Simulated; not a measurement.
System: CdSnN2 (model structure, started from the beta NaFeO2 type, Pna2₁, No. 33, 16 atoms in the cell). Method: HSE06 (plane waves, PAW).

Settings: plane-wave cutoff 460 eV, 4×4×6 k mesh (along the axes of the cell as run), Fermi–Dirac smearing 0.05 eV, scalar-relativistic PAW data made under PBE.

Cell (relaxed with PBEsol):

```cif
data_Cd4N8Sn4
_chemical_formula_sum 'Cd4 Sn4 N8'
_space_group_name_H-M_alt 'P 1'
_space_group_IT_number 1
_cell_length_a 6.05182
_cell_length_b 7.13345
_cell_length_c 5.72399
_cell_angle_alpha 90.000
_cell_angle_beta 90.000
_cell_angle_gamma 90.000
loop_
_space_group_symop_operation_xyz
  'x, y, z'
loop_
_atom_site_label
_atom_site_type_symbol
_atom_site_fract_x
_atom_site_fract_y
_atom_site_fract_z
_atom_site_occupancy
Cd1 Cd 0.08311 0.62415 0.00032 1
Cd2 Cd 0.91689 0.37585 0.50032 1
Cd3 Cd 0.58311 0.87585 0.00032 1
Cd4 Cd 0.41689 0.12415 0.50032 1
Sn1 Sn 0.07767 0.12581 0.00204 1
Sn2 Sn 0.92233 0.87419 0.50204 1
Sn3 Sn 0.57767 0.37419 0.00204 1
Sn4 Sn 0.42233 0.62581 0.50204 1
N1 N 0.06693 0.11087 0.36308 1
N2 N 0.93307 0.88913 0.86308 1
N3 N 0.56693 0.38913 0.36308 1
N4 N 0.43307 0.61087 0.86308 1
N5 N 0.09650 0.63931 0.39457 1
N6 N 0.90350 0.36069 0.89457 1
N7 N 0.59650 0.86069 0.39457 1
N8 N 0.40350 0.13931 0.89457 1
```

Q: Give the computed band gap.

A: 
band gap: 0.82 eV (on the SCF k mesh)

Note: PBE has no gap here, and a hybrid on a coarse mesh can open a false one; the relaxation could raise the start's symmetry but not lower it, so the cell can be a saddle point; cell and atoms aren't relaxed at this level (largest force component 0.25 eV/Å).

Spin–orbit coupling is not included.

It cost around 28 core-minutes (rough) of CPU time.

A model structure was made by putting elements into a prototype or built by hand; it is no filed structure, need not be a known phase, and can be a saddle point held by its symmetry.
